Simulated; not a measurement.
The reference is Au in the fcc (Cu type) structure (space group Fm-3m, No. 225; a = 4.158 Å; relaxed with 0.1 eV smearing). Axes: x, y, z lie along the cube axes.

The values are results of PBE/PAW, no SOC, not measurements.

Perturbation: tensile biaxial strain of 0.50 % in the plane normal to [001], as in epitaxy on a mismatched substrate; the out-of-plane cell vector and the atoms relax.

### Question
Predict the new out-of-plane strain.

### Answer
The out-of-plane strain comes out as -0.88 %.

### Question
What does the calculation give for the in-plane stress after the change?

### Answer
The mean in-plane stress (compression positive) is -0.2 GPa.

Stability against distortions was not tested.
